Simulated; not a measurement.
## hcp Ru (1 0 0) on Si0.75Ge0.25, ordered (0 0 1), half a monolayer of S at both interfaces (film strained to the substrate, started from cuts of the bulks and a machine-learned relaxation; slabs Ge18Si48 and Ru64S6, which can lie off the formulas)

A periodic stack without vacuum, hcp Ru (1 0 0) on Si0.75Ge0.25, ordered (0 0 1), half a monolayer of S at both interfaces (film strained to the substrate, started from cuts of the bulks and a machine-learned relaxation; slabs Ge18Si48 and Ru64S6, which can lie off the formulas): substrate slab Ge18Si48, film Ru64S6, surface cells [[0, -1], [3, -1]] and [[2, 0], [2, 4]], film strained by -3.3 and +1.6 %, outermost planes GeSi/GeSi and Ru/Ru as cut, which need not be the usual terminations and can put a slab off its formula.

The start was prepared with a machine-learned potential, and the result is one local minimum, with the in-plane cell held and forces under 0.04 eV/Å; the film can end far from its bulk form.

Method: PBE (plane waves to 420 eV, PAW). Spin–orbit coupling is left out; the runs are not spin-polarised; PBE gaps are too small against experiment. Its k-point mesh 5×2×1, Fermi–Dirac width 0.05 eV.

```
Property                                                                                    Result
--------------------------------------------------------------------------------  ----------------
interface area                                                                             91.8 Å²
period                                                                                     25.53 Å
heights between the nearest atoms of the two slabs at the two interfaces          -0.11 and 0.15 Å
Ru–Si contacts across the interfaces within 1.22 times the sum of covalent radii   22, mean 2.57 Å
Ge–Ru contacts across the interfaces within 1.22 times the sum of covalent radii   20, mean 2.66 Å
S–Si contacts across the interfaces within 1.22 times the sum of covalent radii     3, mean 2.44 Å
Ge–S contacts across the interfaces within 1.22 times the sum of covalent radii     1, mean 2.66 Å
```

```yaml
crystal:
  lattice:
    - [5.53251, -0.00040, 0.02614]
    - [5.53239, 16.59705, 0.26778]
    - [0.57342, 4.59490, 25.60375]
  atoms:
    - { symbol: Ge, position: [0.06958, 0.97464, 0.10646] }
    - { symbol: Ge, position: [0.70132, 0.30413, 0.09897] }
    - { symbol: Ge, position: [0.38581, 0.64583, 0.11025] }
    - { symbol: Si, position: [0.40035, 0.15883, 0.09715] }
    - { symbol: Si, position: [0.08273, 0.48077, 0.10677] }
    - { symbol: Si, position: [0.72649, 0.80960, 0.11132] }
    - { symbol: Ge, position: [0.60156, 0.03570, 0.00340] }
    - { symbol: Ge, position: [0.02667, 0.38736, 0.98082] }
    - { symbol: Ge, position: [0.83547, 0.64775, 0.98864] }
    - { symbol: Si, position: [0.97247, 0.16869, 0.98092] }
    - { symbol: Si, position: [0.58899, 0.54031, 0.00237] }
    - { symbol: Si, position: [0.22917, 0.81611, 0.00672] }
    - { symbol: Si, position: [0.21533, 0.08019, 0.05531] }
    - { symbol: Si, position: [0.84642, 0.42093, 0.06192] }
    - { symbol: Si, position: [0.58810, 0.73380, 0.05765] }
    - { symbol: Si, position: [0.46419, 0.19714, 0.99912] }
    - { symbol: Si, position: [0.21076, 0.58511, 0.04967] }
    - { symbol: Si, position: [0.89020, 0.90217, 0.05577] }
    - { symbol: Ge, position: [0.11728, 0.91717, 0.32798] }
    - { symbol: Ge, position: [0.78728, 0.24872, 0.31614] }
    - { symbol: Ge, position: [0.42036, 0.59181, 0.31987] }
    - { symbol: Si, position: [0.46110, 0.08013, 0.32202] }
    - { symbol: Si, position: [0.10144, 0.41798, 0.32102] }
    - { symbol: Si, position: [0.75381, 0.75259, 0.32558] }
    - { symbol: Si, position: [0.73893, 0.05652, 0.15475] }
    - { symbol: Si, position: [0.42872, 0.38187, 0.15869] }
    - { symbol: Si, position: [0.07324, 0.71878, 0.16477] }
    - { symbol: Si, position: [0.07892, 0.22054, 0.15456] }
    - { symbol: Si, position: [0.74878, 0.54541, 0.16009] }
    - { symbol: Si, position: [0.41012, 0.88007, 0.16375] }
    - { symbol: Ge, position: [0.59301, 0.95320, 0.21373] }
    - { symbol: Ge, position: [0.25998, 0.28338, 0.21184] }
    - { symbol: Ge, position: [0.91148, 0.61662, 0.21505] }
    - { symbol: Si, position: [0.93678, 0.11701, 0.20950] }
    - { symbol: Si, position: [0.58860, 0.44918, 0.21392] }
    - { symbol: Si, position: [0.24288, 0.78637, 0.21818] }
    - { symbol: Si, position: [0.26427, 0.01831, 0.26859] }
    - { symbol: Si, position: [0.93517, 0.35277, 0.26551] }
    - { symbol: Si, position: [0.58882, 0.68943, 0.26842] }
    - { symbol: Si, position: [0.61033, 0.17846, 0.26414] }
    - { symbol: Si, position: [0.26194, 0.51579, 0.26767] }
    - { symbol: Si, position: [0.92414, 0.85139, 0.27322] }
    - { symbol: Ge, position: [0.10658, 0.89313, 0.54905] }
    - { symbol: Ge, position: [0.85456, 0.32402, 0.54222] }
    - { symbol: Ge, position: [0.67348, 0.47844, 0.53817] }
    - { symbol: Si, position: [0.64106, 0.98712, 0.53623] }
    - { symbol: Si, position: [0.20183, 0.39440, 0.56379] }
    - { symbol: Si, position: [0.56783, 0.67541, 0.55536] }
    - { symbol: Si, position: [0.78947, 0.98380, 0.38337] }
    - { symbol: Si, position: [0.46029, 0.31653, 0.36882] }
    - { symbol: Si, position: [0.10327, 0.65812, 0.37726] }
    - { symbol: Si, position: [0.13031, 0.14971, 0.37164] }
    - { symbol: Si, position: [0.76567, 0.49167, 0.37107] }
    - { symbol: Si, position: [0.44622, 0.81019, 0.38580] }
    - { symbol: Ge, position: [0.66390, 0.87098, 0.44058] }
    - { symbol: Ge, position: [0.31985, 0.21353, 0.42573] }
    - { symbol: Ge, position: [0.95612, 0.55345, 0.42831] }
    - { symbol: Si, position: [0.98887, 0.05586, 0.43147] }
    - { symbol: Si, position: [0.61858, 0.38870, 0.41921] }
    - { symbol: Si, position: [0.24468, 0.71823, 0.44030] }
    - { symbol: Si, position: [0.33488, 0.95708, 0.48399] }
    - { symbol: Si, position: [0.02641, 0.32369, 0.45877] }
    - { symbol: Si, position: [0.60369, 0.61260, 0.48097] }
    - { symbol: Si, position: [0.64674, 0.11342, 0.48573] }
    - { symbol: Si, position: [0.24574, 0.41990, 0.47102] }
    - { symbol: Si, position: [0.95730, 0.77010, 0.51829] }
    - { symbol: Ru, position: [0.94217, 0.99819, 0.61125] }
    - { symbol: Ru, position: [0.44058, 0.99670, 0.61627] }
    - { symbol: Ru, position: [0.19800, 0.25366, 0.61230] }
    - { symbol: Ru, position: [0.94465, 0.49876, 0.61180] }
    - { symbol: Ru, position: [0.68828, 0.25053, 0.61414] }
    - { symbol: Ru, position: [0.44262, 0.49833, 0.61739] }
    - { symbol: Ru, position: [0.19671, 0.74958, 0.60152] }
    - { symbol: Ru, position: [0.69826, 0.75297, 0.60717] }
    - { symbol: Ru, position: [0.57260, 0.11507, 0.64536] }
    - { symbol: Ru, position: [0.06989, 0.11586, 0.64579] }
    - { symbol: Ru, position: [0.82459, 0.36473, 0.64788] }
    - { symbol: Ru, position: [0.57402, 0.61525, 0.64637] }
    - { symbol: Ru, position: [0.33300, 0.36367, 0.65167] }
    - { symbol: Ru, position: [0.07084, 0.61643, 0.64501] }
    - { symbol: Ru, position: [0.82534, 0.86289, 0.64406] }
    - { symbol: Ru, position: [0.32297, 0.86169, 0.64307] }
    - { symbol: Ru, position: [0.70724, 0.97175, 0.70511] }
    - { symbol: Ru, position: [0.20287, 0.97048, 0.70642] }
    - { symbol: Ru, position: [0.95970, 0.22148, 0.70663] }
    - { symbol: Ru, position: [0.70991, 0.47214, 0.70788] }
    - { symbol: Ru, position: [0.46079, 0.22020, 0.70865] }
    - { symbol: Ru, position: [0.20647, 0.47243, 0.70986] }
    - { symbol: Ru, position: [0.95675, 0.72145, 0.70522] }
    - { symbol: Ru, position: [0.45909, 0.72152, 0.70540] }
    - { symbol: Ru, position: [0.33789, 0.08715, 0.73647] }
    - { symbol: Ru, position: [0.83694, 0.08751, 0.73666] }
    - { symbol: Ru, position: [0.59642, 0.33682, 0.73969] }
    - { symbol: Ru, position: [0.33982, 0.58813, 0.73747] }
    - { symbol: Ru, position: [0.08893, 0.33678, 0.73919] }
    - { symbol: Ru, position: [0.83306, 0.58816, 0.73787] }
    - { symbol: Ru, position: [0.58884, 0.83755, 0.73559] }
    - { symbol: Ru, position: [0.08827, 0.83674, 0.73554] }
    - { symbol: Ru, position: [0.47374, 0.94353, 0.79873] }
    - { symbol: Ru, position: [0.97106, 0.94334, 0.79830] }
    - { symbol: Ru, position: [0.72405, 0.19447, 0.80011] }
    - { symbol: Ru, position: [0.47644, 0.44376, 0.80094] }
    - { symbol: Ru, position: [0.22914, 0.19384, 0.80059] }
    - { symbol: Ru, position: [0.97337, 0.44352, 0.80099] }
    - { symbol: Ru, position: [0.72108, 0.69380, 0.79908] }
    - { symbol: Ru, position: [0.22480, 0.69371, 0.79886] }
    - { symbol: Ru, position: [0.10333, 0.06000, 0.82783] }
    - { symbol: Ru, position: [0.60747, 0.05942, 0.82971] }
    - { symbol: Ru, position: [0.35666, 0.30961, 0.83240] }
    - { symbol: Ru, position: [0.10249, 0.55954, 0.83006] }
    - { symbol: Ru, position: [0.85852, 0.30940, 0.83251] }
    - { symbol: Ru, position: [0.60360, 0.55863, 0.83228] }
    - { symbol: Ru, position: [0.34795, 0.81022, 0.82904] }
    - { symbol: Ru, position: [0.85128, 0.80986, 0.82761] }
    - { symbol: Ru, position: [0.23765, 0.91680, 0.88945] }
    - { symbol: Ru, position: [0.74053, 0.91677, 0.88892] }
    - { symbol: Ru, position: [0.49656, 0.16629, 0.89136] }
    - { symbol: Ru, position: [0.24074, 0.41643, 0.89302] }
    - { symbol: Ru, position: [0.99340, 0.16494, 0.89007] }
    - { symbol: Ru, position: [0.74734, 0.41441, 0.89493] }
    - { symbol: Ru, position: [0.47187, 0.66753, 0.89086] }
    - { symbol: Ru, position: [0.99830, 0.66665, 0.89096] }
    - { symbol: Ru, position: [0.87131, 0.03249, 0.92384] }
    - { symbol: Ru, position: [0.38161, 0.03365, 0.91976] }
    - { symbol: Ru, position: [0.13580, 0.27430, 0.93043] }
    - { symbol: Ru, position: [0.86412, 0.53700, 0.92465] }
    - { symbol: Ru, position: [0.62885, 0.27776, 0.92822] }
    - { symbol: Ru, position: [0.37071, 0.53290, 0.92447] }
    - { symbol: Ru, position: [0.12296, 0.78322, 0.92764] }
    - { symbol: Ru, position: [0.61907, 0.77870, 0.91988] }
    - { symbol: S, position: [0.11756, 0.09142, 0.56136] }
    - { symbol: S, position: [0.12543, 0.58937, 0.56090] }
    - { symbol: S, position: [0.52667, 0.18799, 0.55946] }
    - { symbol: S, position: [0.22032, 0.94732, 0.97499] }
    - { symbol: S, position: [0.49912, 0.39434, 0.97064] }
    - { symbol: S, position: [0.77090, 0.84382, 0.97253] }
```
